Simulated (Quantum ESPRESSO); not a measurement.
**Input and output of a self-consistent single point for MoRh (P-6m2, 2 atoms in the cell) (Quantum ESPRESSO)**

Method of the run: PBEsol, PseudoDojo standard norm-conserving (PBESOL) pseudopotentials (plane waves; Quantum ESPRESSO).

Input as run:

```fortran
&CONTROL
    calculation = 'scf'
    prefix = 'pwscf'
    outdir = './tmp'
    pseudo_dir = './'
    verbosity = 'high'
    tprnfor = .true.
    tstress = .true.
/
&SYSTEM
    ibrav = 4
    celldm(1) = 5.2825966701
    celldm(3) = 1.587365937100
    nat = 2
    ntyp = 2
    ecutwfc = 90
    occupations = 'smearing'
    smearing = 'fd'
    degauss = 0.0099958
/
&ELECTRONS
    conv_thr = 1.0e-11
    mixing_beta = 0.4
/
ATOMIC_SPECIES
Mo    95.9500  Mo.upf
Rh   102.9055  Rh.upf
ATOMIC_POSITIONS {angstrom}
Mo    0.0000000000    0.0000000000    2.2186850000
Rh    0.0000000000    1.6139421315    0.0000000000
K_POINTS {automatic}
11 11 6  0 0 0
```

Output (repeated stretches shortened):

```
     G-vector sticks info
     --------------------
     sticks:   dense  smooth     PW     G-vecs:    dense   smooth      PW
     Sum         685     685    199                23283    23283    3765

     bravais-lattice index     =            4
     lattice parameter (alat)  =       5.2826  a.u.
     unit-cell volume          =     202.6516 (a.u.)^3
     number of atoms/cell      =            2
     number of atomic types    =            2
     number of electrons       =        31.00
     number of Kohn-Sham states=           20
     kinetic-energy cutoff     =      90.0000  Ry
     charge density cutoff     =     360.0000  Ry
     scf convergence threshold =      1.0E-11
     mixing beta               =       0.4000
     number of iterations used =            8  plain     mixing
     Exchange-correlation= PBESOL
                           (   1   4  10   8   0   0   0)

     crystal axes: (cart. coord. in units of alat)
               a(1) = (   1.000000   0.000000   0.000000 )
               a(2) = (  -0.500000   0.866025   0.000000 )
               a(3) = (   0.000000   0.000000   1.587366 )

     reciprocal axes: (cart. coord. in units 2 pi/alat)
               b(1) = (  1.000000  0.577350 -0.000000 )
               b(2) = (  0.000000  1.154701  0.000000 )
               b(3) = (  0.000000 -0.000000  0.629974 )

     ./Mo.upf
     Pseudo is Norm-conserving + core correction, Zval = 14.0
     Using radial grid of 1640 points,  6 beta functions with:

     ./Rh.upf
     Pseudo is Norm-conserving + core correction, Zval = 17.0
     Using radial grid of 1568 points,  6 beta functions with:

     atomic species   valence    mass     pseudopotential
     Mo               14.00    95.95000     Mo( 1.00)
     Rh               17.00   102.90550     Rh( 1.00)

     12 Sym. Ops. (no inversion) found

     point group D_3h (-62m)
     there are  6 classes
   Cartesian axes

     site n.     atom                  positions (alat units)
         1        Mo     tau(   1) = (   0.0000000   0.0000000   0.7936830  )
         2        Rh     tau(   2) = (   0.0000000   0.5773503   0.0000000  )

   Crystallographic axes

     site n.     atom                  positions (cryst. coord.)
         1        Mo     tau(   1) = (  0.0000000  0.0000000  0.5000000  )
         2        Rh     tau(   2) = (  0.3333333  0.6666667  0.0000000  )

     number of k points=    64  Fermi-Dirac smearing, width (Ry)=  0.0100
                       cart. coord. in units 2pi/alat
        k(    1) = (   0.0000000   0.0000000   0.0000000), wk =   0.0027548
        k(    2) = (   0.0000000   0.0000000   0.1049957), wk =   0.0055096
        k(    3) = (   0.0000000   0.0000000   0.2099915), wk =   0.0055096
   [... 61 lines left out ...]

     Dense  grid:    23283 G-vectors     FFT dimensions: (  32,  32,  54)

     Initial potential from superposition of free atoms

     starting charge      30.9981, renormalised to      31.0000

     Self-consistent Calculation

     iteration #  1     ecut=    90.00 Ry     beta= 0.40
     Davidson diagonalization with overlap

---- Real-time Memory Report at c_bands before calling an iterative solver
           111 MiB given to the printing process from OS
            78 MiB allocation reported by mallinfo(arena+hblkhd)
------------------
     ethr =  1.00E-02,  avg # of iterations =  3.8

     Threshold (ethr) on eigenvalues was too large:
     Diagonalizing with lowered threshold

     Davidson diagonalization with overlap

---- Real-time Memory Report at c_bands before calling an iterative solver
           114 MiB given to the printing process from OS
            80 MiB allocation reported by mallinfo(arena+hblkhd)
------------------
     ethr =  8.56E-04,  avg # of iterations =  1.2

     total energy              =    -374.95532668 Ry
     estimated scf accuracy    <       0.28487186 Ry

     iteration #  2     ecut=    90.00 Ry     beta= 0.40
     Davidson diagonalization with overlap

---- Real-time Memory Report at c_bands before calling an iterative solver
           115 MiB given to the printing process from OS
            87 MiB allocation reported by mallinfo(arena+hblkhd)
------------------
     ethr =  9.19E-04,  avg # of iterations =  2.0

     total energy              =    -374.92151486 Ry
     estimated scf accuracy    <       0.39873932 Ry

     iteration #  3     ecut=    90.00 Ry     beta= 0.40
     Davidson diagonalization with overlap

---- Real-time Memory Report at c_bands before calling an iterative solver
           117 MiB given to the printing process from OS
            87 MiB allocation reported by mallinfo(arena+hblkhd)
------------------
     ethr =  9.19E-04,  avg # of iterations =  2.0

     total energy              =    -374.97063977 Ry
     estimated scf accuracy    <       0.37591259 Ry

   [... 7 blocks of this kind left out ...]

     iteration # 11     ecut=    90.00 Ry     beta= 0.40
     Davidson diagonalization with overlap

---- Real-time Memory Report at c_bands before calling an iterative solver
           121 MiB given to the printing process from OS
            92 MiB allocation reported by mallinfo(arena+hblkhd)
------------------
     ethr =  2.11E-12,  avg # of iterations =  2.0

     total energy              =    -375.00158295 Ry
     estimated scf accuracy    <          5.8E-11 Ry

     iteration # 12     ecut=    90.00 Ry     beta= 0.40
     Davidson diagonalization with overlap

---- Real-time Memory Report at c_bands before calling an iterative solver
           121 MiB given to the printing process from OS
            92 MiB allocation reported by mallinfo(arena+hblkhd)
------------------
     ethr =  1.86E-13,  avg # of iterations =  2.0

     End of self-consistent calculation

          k = 0.0000 0.0000 0.0000 (  2863 PWs)   bands (ev):

   -57.4941 -39.7776 -25.4975 -25.1489 -25.1489 -13.9306 -13.2257 -13.2257
    13.7132  15.6592  18.5910  18.5910  19.3037  19.7235  19.7235  20.6022
    20.6022  22.4284  23.5816  23.5816

     occupation numbers
     1.0000   1.0000   1.0000   1.0000   1.0000   1.0000   1.0000   1.0000
     1.0000   1.0000   1.0000   1.0000   1.0000   1.0000   1.0000   0.9765
     0.9765   0.0001   0.0000   0.0000

          k = 0.0000 0.0000 0.1050 (  2875 PWs)   bands (ev):

   -57.4941 -39.7782 -25.4933 -25.1488 -25.1488 -13.9416 -13.2259 -13.2259
    14.0026  15.7416  18.5273  18.5273  19.1325  19.5884  19.5884  20.8546
    20.8546  21.6161  23.5964  23.5964

     occupation numbers
     1.0000   1.0000   1.0000   1.0000   1.0000   1.0000   1.0000   1.0000
     1.0000   1.0000   1.0000   1.0000   1.0000   1.0000   1.0000   0.8665
     0.8665   0.0234   0.0000   0.0000

   [... 62 blocks of this kind left out ...]

     the Fermi energy is    21.1089 ev

!    total energy              =    -375.00158295 Ry
     estimated scf accuracy    <          4.2E-12 Ry
     smearing contrib. (-TS)   =      -0.00796376 Ry
     internal energy E=F+TS    =    -374.99361919 Ry

     The total energy is F=E-TS. E is the sum of the following terms:
     one-electron contribution =     -77.53581429 Ry
     hartree contribution      =      59.34919364 Ry
     xc contribution           =     -58.04758676 Ry
     ewald contribution        =    -298.75941179 Ry

     convergence has been achieved in  12 iterations

     Forces acting on atoms (cartesian axes, Ry/au):

     atom    1 type  1   force =     0.00000000   -0.00000000    0.00000000
     atom    2 type  2   force =     0.00000000    0.00000000    0.00000000

     Total force =     0.000000     Total SCF correction =     0.000000

          total   stress  (Ry/bohr**3)                   (kbar)     P=     -119.10
  -0.00084053   0.00000000  -0.00000000         -123.65        0.00       -0.00
   0.00000000  -0.00084053   0.00000000            0.00     -123.65        0.00
   0.00000000   0.00000000  -0.00074776            0.00        0.00     -110.00

   JOB DONE.
```

The run converged in 12 iterations.

The starting cell comes from a database of computed structures (which also holds hypothetical and non-ambient phases and stackings), without a prior relaxation at this level. Spin polarisation is off. With a pressure of about -12 GPa the cell is away from its equilibrium volume at this level.

Cost on one core of a shared machine: roughly 50 s.
